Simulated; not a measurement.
Take Cs₂SnI₆ (space group Fm-3m, No. 225; a = 12.033 Å) as the base. Axes: x, y, z lie along the cube axes.

All numbers come from PBE (PAW, spin-orbit coupling left out).

Before the change:

| Property | Result |
|---|---|
| Electron mass | 0.25 mₑ (at Γ) |
| Band gap | 0.25 eV |
| Gap character | direct at Γ |

Perturbation: uniaxial stress, 0.5 GPa tension along x, with the cell and atoms free to relax against it.

### Question
Estimate the effect on the electron mass.

### Answer
The electron mass changes from 0.25 mₑ (at Γ) to 0.33 mₑ along x, 0.27 mₑ across (at Γ).

### Question
What does the calculation give for the band gap after the change?

### Answer
The band gap decreases by 0.11 eV to 0.14 eV.

### Question
What does the calculation give for the gap character after the change?

### Answer
The gap character is still direct at Γ.

With I present, leaving out spin-orbit coupling can change the band edges. Load acts through the strain it causes; cell and atoms are relaxed under it. Masses are band curvatures over ±0.01 Å⁻¹ around the edge. Stability under load was not tested beyond the relaxation. The zero or small gap of Cs2SnI6 can change with the level of theory. k-point labels follow each cell's own Brillouin zone.
